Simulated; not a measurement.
```
CELL_PARAMETERS angstrom
      3.85821     0.00000     0.00000
      0.00000     3.85821     0.00000
      0.00000     0.00000    35.61384
ATOMIC_POSITIONS crystal
  Sr 0.00000 0.00000 0.01933
  O  0.50000 0.50000 0.02150
  V  0.50000 0.50000 0.07352
  O  0.50000 0.00000 0.07471
  O  0.00000 0.50000 0.07471
  Sr 0.00000 0.00000 0.12794
  O  0.50000 0.50000 0.12866
  V  0.50000 0.50000 0.18219
  O  0.50000 0.00000 0.18271
  O  0.00000 0.50000 0.18271
  Sr 0.00000 0.00000 0.23651
  O  0.50000 0.50000 0.23714
  V  0.50000 0.50000 0.29058
  O  0.50000 0.00000 0.29150
  O  0.00000 0.50000 0.29150
  Sr 0.00000 0.00000 0.34548
  O  0.50000 0.50000 0.34567
  V  0.50000 0.50000 0.39652
  O  0.50000 0.00000 0.40017
  O  0.00000 0.50000 0.40017
  K  0.00000 0.00000 0.45648
  O  0.50000 0.50000 0.47494
  Ta 0.50000 0.50000 0.52572
  O  0.50000 0.00000 0.53815
  O  0.00000 0.50000 0.53815
  K  0.00000 0.00000 0.59656
  O  0.50000 0.50000 0.61730
  Ta 0.50000 0.50000 0.66810
  O  0.50000 0.00000 0.68055
  O  0.00000 0.50000 0.68055
  K  0.00000 0.00000 0.73898
  O  0.50000 0.50000 0.75968
  Ta 0.50000 0.50000 0.81049
  O  0.50000 0.00000 0.82293
  O  0.00000 0.50000 0.82293
  K  0.00000 0.00000 0.88118
  O  0.50000 0.50000 0.90296
  Ta 0.50000 0.50000 0.95408
  O  0.50000 0.00000 0.96500
  O  0.00000 0.50000 0.96500
```

Calculation: PBE (plane waves to 420 eV, PAW). Scalar-relativistic, without spin–orbit coupling; the runs are not spin-polarised. Its k-point mesh 10×10×1, Fermi–Dirac width 0.05 eV.

Problem. This cell holds two materials in layers. Name them, and say how their layers have relaxed and whether band offsets can be read from this cell.

Solution. A (001) superlattice of 4 unit cells of SrVO3 and 4 of KTaO3 (both in the cubic perovskite type), in-plane lattice that of SrVO3; the cell holds Sr4O24V4K4Ta4 (untilted, as the cell's symmetry holds it, where a distortion can lie lower; ending in P4mm with a mean c/a of 1.15, so no longer cubic: the KTaO3 layers have stretched strongly along the normal into a polar form, with Ta well off its oxygen planes, while most of the SrVO3 stays close to cubic; PBE is known to exaggerate such polar stretching, so its size here is not to be taken as that of a real film).
| Property | Value |
|---|---|
| strain of bulk KTaO3 held on this lattice, in plane and along the normal (a separate bulk cell; the KTaO3 layers in the superlattice are far longer along the normal) | -4.13 %, then +1.66 % |
| band offsets | not given, since the middle of a layer isn't like its bulk (the averaged potential bends, or planes rumple or pair) |
